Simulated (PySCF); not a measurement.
PySCF 2.14.0, TPSSH/def2-svp, df: Al(F)2(NEt2) (CC[N](CC)[Al]([F])[F]), 18 atoms. The geometry is a generated start, not checked to be a minimum at this level.

```yaml
task: energy
method: tpssh
basis: def2-svp
two_electron_scheme: density fitting
mol.max_memory: 3000 MB
mf.max_cycle: 100
mf.conv_tol: 1e-09 (default)
mf.grids.level: 3 (default)
basis_functions: 166
grid_points: 216160
```

```xyz
18

Al     0.9162     0.4775     1.9233
F      2.2700    -0.3216     2.4111
F      0.5913     1.9274     2.6298
N     -0.2090    -0.2490     0.7435
C     -1.2533     0.5825     0.1586
C     -0.6988     1.7193    -0.6944
C      0.0904    -1.5181     0.1041
C      0.8175    -1.3851    -1.2318
H     -1.9195    -0.0510    -0.4344
H     -1.8379     1.0209     0.9740
H     -1.4927     2.4030    -0.9877
H      0.0370     2.2684    -0.0995
H     -0.2070     1.3439    -1.5875
H      0.7277    -2.0784     0.7933
H     -0.8405    -2.0815    -0.0334
H      1.7072    -0.7709    -1.0955
H      1.1196    -2.3648    -1.5923
H      0.1818    -0.9225    -1.9813
```

With the defaults (mf.DIIS = CDIIS, mf.diis = true, mf.init_guess = minao, mf.level_shift = 0, mf.diis_space = 8, mf.damp = 0, mf.diis_start_cycle = 1, mf.diis_damp = 0) it converges in 13 Fock builds. One run each on 2 threads, 1 BLAS thread, with these changes:
- mf.diis_space = 12
- mf.DIIS = EDIIS
- mf.init_guess = huckel
- mf.diis = false
- mf.diis = false, mf.damp = 0.7, mf.diis_start_cycle = 999
- mf.level_shift = 1 Hartree
- mf.diis_damp = 0.3
- mf.level_shift = 0.1 Hartree
- mf.init_guess = 1e

### Question
Which of these changes keep the SCF from converging, or lead it to another solution?

### Answer
No convergence: mf.DIIS = EDIIS; mf.diis = false (the run ends without SCF convergence in 100 cycles). The rest reach the solution of the defaults.

```tsv
setting	Fock builds	end
mf.level_shift = 0.1 Hartree	12	same solution
mf.diis_damp = 0.3	12	same solution
the defaults	13	same solution
mf.diis_space = 12	13	same solution
mf.init_guess = huckel	17	same solution
mf.init_guess = 1e	19	same solution
mf.diis = false, mf.damp = 0.7, mf.diis_start_cycle = 999	28	same solution
mf.level_shift = 1 Hartree	43	same solution
mf.DIIS = EDIIS	101	no convergence
mf.diis = false	101	no convergence
```
